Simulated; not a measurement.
Registries of Mg-slab on WSe2 (WSe2 trigonal-prismatic (1H); layers strained to one cell); energies are over the lowest registry tried, which need not be among these:

A. parallel, shifted by (1/3,2/3), started at 2.9 Å; facing Mg atop Se
B. parallel, no shift, started at 2.9 Å; facing atoms over hollows or bridges
C. antiparallel, shifted by (2/3,1/3), started at 2.9 Å; facing atoms over hollows or bridges
D. parallel, shifted by (2/3,1/3), started at 2.9 Å; facing atoms over hollows or bridges

Values marked by level come from PBE+D3(BJ) (plane waves to 420 eV, PAW); PBE (plane waves to 420 eV, PAW); r2SCAN (plane waves to 500 eV, PAW). Geometries and values that name no level are of the first. Spin–orbit coupling is left out; with elements this heavy it can move edges by tenths of an eV. A dipole correction is on.

### Question
Order them by energy over the lowest registry, lowest first.

### Answer
A (0.0 meV/Å²), D (1.4 meV/Å²), C (4.8 meV/Å²), B (8.3 meV/Å²)
